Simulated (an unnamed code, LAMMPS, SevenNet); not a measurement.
**Lattice parameter c of L1₀ (CuAu-type) CuAu: levels of theory against measurement**

Reference value: 3.67 Å (measured, temperature not stated, not corrected to a static lattice; as tabulated in Mehl et al. (2016), arXiv:1607.02532).

What do Lennard-Jones jacobson2022, SevenNet-l3i5, LDA, BLYP, PBE, revPBE, PBE-D4, rVV10, r²SCAN+SOC, HSE06, r²SCAN0, Hartree–Fock give, and how far is each from the reference?


```csv
level (code),value (Å),difference (%)
Lennard-Jones jacobson2022 (LAMMPS),3.624,-1.25
SevenNet-l3i5,3.646,-0.65
LDA (unnamed code),3.547,-3.35
BLYP (unnamed code),3.591,-2.15
PBE (unnamed code),3.661,-0.25
revPBE (unnamed code),3.692,+0.60
PBE-D4 (unnamed code),3.617,-1.44
rVV10 (unnamed code),3.568,-2.78
r²SCAN+SOC (unnamed code),3.614,-1.53
HSE06 (unnamed code),3.533,-3.73
r²SCAN0 (unnamed code),3.496,-4.74
Hartree–Fock (unnamed code),3.775,+2.86
```

The reference's temperature isn't stated, so close values are not ranked against it. Off by more than 1.75 %, or 2.45 % on the side where a correction would as a rule narrow the miss (bounds picked here): r²SCAN0 (-4.74 %), HSE06 (-3.73 %), LDA (-3.35 %), Hartree–Fock (+2.86 %), rVV10 (-2.78 %).

The reference isn't brought to a static lattice, while the calculations are for one, so the differences are not the levels' errors alone.  Density-functional levels without +SOC have no spin–orbit coupling. Lennard-Jones jacobson2022: the pair parameters belong to the elements and are mixed by rule. BLYP: c comes out short although the cell's volume is over a tenth larger than the published one, because a is far too long (2.996 Å). rVV10, HSE06 and r²SCAN0 also give a longer a and a shorter c than PBE, so a short c here doesn't mean a small cell. HSE06: exact exchange on metals is sensitive to the k mesh and can open a false gap. HSE06: the run warned that the count of filled bands differs between k points. r²SCAN0, Hartree–Fock: the run has no spin polarisation, so it can have missed a magnetic state. Cutoffs and k meshes differ between the levels. The unnamed code's density-functional and Hartree–Fock values are scalar-relativistic unless marked +SOC, with PAW data made under PBE.

Empirical potentials (Lennard-Jones jacobson2022) are fitted to chosen data: where that held the value shown, agreement is built in, and what lay outside the fit can be far off. Machine-learned potentials (SevenNet-l3i5) are trained on DFT data: a solid inside that data is no test of them.

Differences are worked out from the printed values.

The unnamed code is a quantum-chemistry and plane-wave program.
